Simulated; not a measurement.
Input for Pt 3C with twin stacking, 12 layers:

Input:
```yaml
crystal:
  lattice:
    - [2.808645916, 0.000000028, -0.00000002]
    - [-1.404322984, 2.4323587, 0.000000027]
    - [-0.000000193, 0.000000193, 27.518997056]
  atoms:
    - { symbol: Pt, position: [0.0, 0.0, 0.0] }
    - { symbol: Pt, position: [0.3333333, 0.6666667, 0.0833333] }
    - { symbol: Pt, position: [0.6666667, 1.3333333, 0.1666667] }
    - { symbol: Pt, position: [0.0, 0.0, 0.25] }
    - { symbol: Pt, position: [0.3333333, 0.6666667, 0.3333333] }
    - { symbol: Pt, position: [0.6666667, 1.3333333, 0.4166667] }
    - { symbol: Pt, position: [0.0, 0.0, 0.5] }
    - { symbol: Pt, position: [0.6666667, 1.3333333, 0.5833333] }
    - { symbol: Pt, position: [0.3333333, 0.6666667, 0.6666667] }
    - { symbol: Pt, position: [0.0, 0.0, 0.75] }
    - { symbol: Pt, position: [0.6666667, 1.3333333, 0.8333333] }
    - { symbol: Pt, position: [0.3333333, 0.6666667, 0.9166667] }
basis:
  ecutwfc: 420
  ecutrho_ratio: 4
  xc_grid: 2
kpoints:
  mp_grid: { grid: [27, 27, 4] }
hamiltonian:
  xc: pbe
  dispersion: none
  pseudopotentials: { kind: paw }
scf:
  n_extra_bands: 32
  occupations: { method: fermi_dirac, width: 0.1 }
output:
  forces: true
  stress: true
relax:
  f_tol: 0.01
  max_steps: 60
  cell: { fix: [a, b, gamma], stress_tol: 0.03 }
```

Method: PBE (plane waves to 420 eV, PAW). Spin–orbit coupling is left out. Its k-point mesh 27×27×4, Fermi–Dirac width 0.1 eV.

**Question.** Write the closing report of this run, without the band table and long remarks, to eight decimals at most.

**Answer.** 
```
SCF converged after 8 iterations
Free energy (F): -150276.427467 eV
Harris-Foulkes:  -150276.427467 eV  (|F-HF|=0.00e0)
Internal energy: -150275.735748 eV  (E = F + TS)
E sigma→0 (E₀):  -150276.081608 eV
Entropy (-TS):   -0.691720 eV (-57.643 meV/atom)
Fermi energy:    22.174874 eV
--- Per-component energies (eV) ---
  E_band       = -1765.038764
  E_kinetic    = 7642.952550
  E_local      = -18184.388216  (includes V_loc(G=0)·N_el)
  E_nonlocal   = 2398.145501
  E_hartree    = 6733.952675
  E_xc         = -3138.484772
  E_vxc        = -3630.227062  (∫ρ·V_xc dr)
  E_paw        = -113446.785777  (= ΣΔE_a)
  E_vpaw       = -3459.429333  (= ΣTr[D̂ρ^β])
  E_aug_tail   = 0.002449  (compensation charges beyond the density's cutoff)
  E_ewald      = -32281.130157
  E_smearing   = -0.691720  (= −TS)
  E_closure    = 0.000000  (closes the sum)
  Σ components = -150276.427467   (vs F -150276.427467, Δ=0.00e0)
--- Forces (eV/Å), atoms counted from 1 ---
  atom   1  Pt     0.00000000    0.00000000    0.00000000
  atom   2  Pt     0.00000000     0.00000000     0.00308665
  atom   3  Pt    0.00000000    0.00000000    -0.00032262
  atom   4  Pt     0.00000000    0.00000000    0.00000000
  atom   5  Pt     0.00000000     0.00000000     0.00032262
  atom   6  Pt    0.00000000    0.00000000    -0.00308665
  atom   7  Pt    0.00000000     0.00000000     0.00000000
  atom   8  Pt     0.00000000     0.00000000     0.00308665
  atom   9  Pt    0.00000000    0.00000000    -0.00032262
  atom  10  Pt     0.00000000     0.00000000     0.00000000
  atom  11  Pt     0.00000000     0.00000000     0.00032262
  atom  12  Pt    0.00000000    0.00000000    -0.00308665
  max |Σ_I F_I| component: 3.79e-17 eV/Å
--- Stress (GPa, compression-positive) ---
       -0.644438      0.000000       0.000000
       0.000000      -0.644438       0.000000
        0.000000       0.000000       0.005277
  P = ⅓ Tr σ = -0.4279 GPa (-4.279 kbar)
--- Relaxed structure (4 steps of the walk, 3 accepted, 1 SCFs on fresh bases) ---
  F+E_penalty+E_count = -150276.42746737 eV   max|allowed force component| = 3.087e-3 eV/Å   (the final SCF, on the basis selected at the relaxed cell)
  cell:  # Å, volume = 188.4888 Å³
    - [2.80864592, 2.90111069e-8, 0.0]
    - [-1.40432298, 2.43235870, 0.0]
    - [1.48343851e-9, 0.0, 27.59058901]
  atoms:
    - { symbol: Pt, position: [0.0, 0.0, 0.0] }
    - { symbol: Pt, position: [0.33333333, 0.66666667, 0.08396752] }
    - { symbol: Pt, position: [0.66666667, 1.33333333, 0.16691879] }
    - { symbol: Pt, position: [0.0, 0.0, 0.25000000] }
    - { symbol: Pt, position: [0.33333333, 0.66666667, 0.33308121] }
    - { symbol: Pt, position: [0.66666667, 1.33333333, 0.41603248] }
    - { symbol: Pt, position: [0.0, 0.0, 0.50000000] }
    - { symbol: Pt, position: [0.66666667, 1.33333333, 0.58396752] }
    - { symbol: Pt, position: [0.33333333, 0.66666667, 0.66691879] }
    - { symbol: Pt, position: [0.0, 0.0, 0.75000000] }
    - { symbol: Pt, position: [0.66666667, 1.33333333, 0.83308121] }
    - { symbol: Pt, position: [0.33333333, 0.66666667, 0.91603248] }
```

Cost: about 19 core-minutes (a rough figure).
